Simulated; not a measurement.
## What x(Se) = 0.75, 8 atoms, Pm-3m does to CdO

Start from CdO in the rock salt structure (space group Fm-3m, No. 225; a = 4.7082 Å).

The other end (x = 1) is CdSe in the rock salt structure (space group Fm-3m, No. 225; a model cell, its experimental status unchecked): 22.98 Å³/atom, gap zero; this end may not be an ambient phase.

The change: a fraction x = 0.75 of the O sites is given to Se, ordered in a cell of 8 atoms (starting symmetry Pm-3m) and fully relaxed.

All numbers come from an electronic-structure code, r2SCAN, PAW, cutoff 500 eV, no spin-orbit coupling, earlier PAW set. Γ-centred 9×9×9 mesh, Fermi–Dirac width 0.05 eV, for the changed cell.

```csv
quantity,base,changed,shift
volume per atom,13.05 Å³,20.77 Å³,+7.72 Å³
shortest interatomic distance,2.354 Å,2.749 Å,+0.395 Å
band gap (uncertain: the Fermi level lies in a band; the base alone),0.08 eV,zero,–
mixing energy (to 0.01 eV only: unlike meshes or grids) (against an end that may be hypothetical),–,+0.21 eV/atom,–
deviation of the volume from the linear (Vegard-type) interpolation,–,+1.3 %,–
mean first-shell distances,–,"O–Cd 2.749 Å (end compound 2.354 Å), Se–Cd 2.749 Å (end compound 2.843 Å)",–
```

Final structure:

```
Cd4Se3O
1.0
    5.49748     0.00000     0.00000
    0.00000     5.49748     0.00000
    0.00000     0.00000     5.49748
Se O Cd
3 1 4
Cartesian
  0.00000   0.00000   2.74874
  2.74874   0.00000   0.00000
  0.00000   2.74874   0.00000
  2.74874   2.74874   2.74874
  2.74874   2.74874   0.00000
  0.00000   2.74874   2.74874
  2.74874   0.00000   2.74874
  0.00000   0.00000   0.00000
```

Each cell is one ordered arrangement of few atoms, which overstates ordering effects compared with a random alloy. Stability against distortions was not tested. The final runs are not spin-polarised. Gaps under 0.05 eV, about the width of the smearing, are given as zero. This is not the structure that CdSe has at room temperature and ambient pressure. The zero or small gap of Cd4Se3O, CdO and CdSe can change with the level of theory.
